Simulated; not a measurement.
A periodic model of molten C$_{54}$N$_{6}$H$_{8}$: The frame is taken from the liquid, at a set temperature of 3600 K (mean kinetic temperature of the stretch 3894 K), run with the CHGNet potential and a short-range wall. N atoms were pushed apart under 1.9 Å during the dynamics, to hinder bonds among them. The volume is set by the preparation, not predicted. It is a model cell: composition and starting density were chosen by hand, and all elements were melted together. Levels lie close to the Fermi energy in this frame, and no moments were tried. The stretch lasted under a few ps.

```xyz
68
Lattice="8.8079 0.0000 0.0000 0.0000 8.8079 0.0000 0.0000 0.0000 8.8079" Properties=species:S:1:pos:R:3 pbc="T T T"
C      5.3132     7.7684     8.4847
C      2.7885     7.5407     2.4225
C      0.3620     4.7921     6.3208
C      5.2134     6.4445     8.1766
C      7.3104     4.4821     7.6117
C      2.0897     4.0873     7.5869
C      4.3105     1.2199     8.0962
C      1.7751     4.8092     6.4658
C      3.2722     1.4097     3.0208
C      3.6369     5.8602     7.9990
C      8.2876     7.2655     4.0948
C      7.3389     6.3012     1.0037
C      0.5347     1.3250     3.5216
C      1.3283     3.0746     7.8716
C      3.5608     7.0357     3.6660
C      5.7724     8.0460     1.1195
C      7.4376     0.6527     6.5477
C      8.7853     7.9823     2.7915
C      0.3285     6.4206     6.3996
C      8.5898     0.5090     2.4524
C      2.7710     4.9536     8.4983
C      4.3675     8.5910     1.4270
C      3.0138     6.8375     0.1005
C      8.4601     7.7068     7.9314
C      8.3835     7.3606     1.4081
C      6.1574     0.9554     6.6943
C      0.1430     6.0167     3.8159
C      7.2899     4.1491     0.1212
C      6.2140     5.5254     7.0784
C      3.0255     5.1063     2.0832
C      5.8514     2.5403     6.4277
C      3.9453     6.2996     6.2991
C      5.9256     6.1626     2.9995
C      0.3308     0.9729     8.6513
C      8.4413     7.3006     5.5474
C      0.0245     0.8019     1.1037
C      5.9003     4.9101     3.6693
C      1.5992     1.6879     7.9975
C      2.4924     6.8513     4.6799
C      2.7251     5.9894     5.9315
C      5.9622     6.5661     1.5378
C      4.8701     6.8479     3.9206
C      8.6082     8.5477     6.6756
C      8.2999     3.7468     6.5391
C      3.3218     8.7805     2.2446
C      0.6518     2.5106     6.8609
C      5.2024     0.2885     7.6938
C      8.7056     1.0886     6.3780
C      4.9448     6.4991     5.4270
C      5.8897     5.5073     5.7678
C      6.2650     4.2410     4.7646
C      0.0972     6.4521     7.7005
C      8.2923     8.3001     0.4229
C      2.8221     6.4756     1.5190
N      4.7380     2.8853     5.6682
N      7.7061     4.9488     1.0643
N      6.7352     3.2634     5.3252
N      1.8772     2.1635     3.4833
N      0.4261     4.7565     3.6640
N      3.1702     1.4537     7.9981
H      4.2014     1.5632     4.1076
H      8.7419     2.0531     3.9885
H      0.7633     6.3174     8.3900
H      1.9672     3.2345     3.5085
H      3.4746     4.9659     3.1399
H      6.6771     0.0578     1.5824
H      1.9378     7.2777     8.4047
H      1.6255     7.5713     4.9605
```

All values below come from PBE, scalar-relativistic without spin-orbit coupling (plane waves to 420 eV, PAW). Sampling: one k-point at (1/4, 1/4, 1/4); Fermi-Dirac width 0.1 eV; no spin polarisation. One k-point is coarse where levels lie close to the Fermi energy, as here: forces can move by some tenths of an eV/Å on a denser mesh.

### Question
What static pressure (without the ions' kinetic part) does the frame have on this sampling and cutoff?

### Answer
-0.94 GPa

### Question
Which atoms bear the largest forces, and how large is the r.m.s. force component?

### Answer
C46 (9.85 eV/Å along [-0.83, -0.23, -0.51]), N57 (9.38 eV/Å along [0.36, -0.81, 0.46]), C27 (9.24 eV/Å along [0.04, -0.99, -0.13]), N59 (8.50 eV/Å along [-0.18, 0.98, 0.09]), C19 (8.19 eV/Å along [-0.35, -0.70, -0.62]), C51 (7.99 eV/Å along [-0.34, 0.93, -0.10]), N60 (7.56 eV/Å along [-0.97, 0.20, 0.12]), C31 (7.47 eV/Å along [-0.45, -0.02, -0.89]). The r.m.s. component is 3.00 eV/Å.
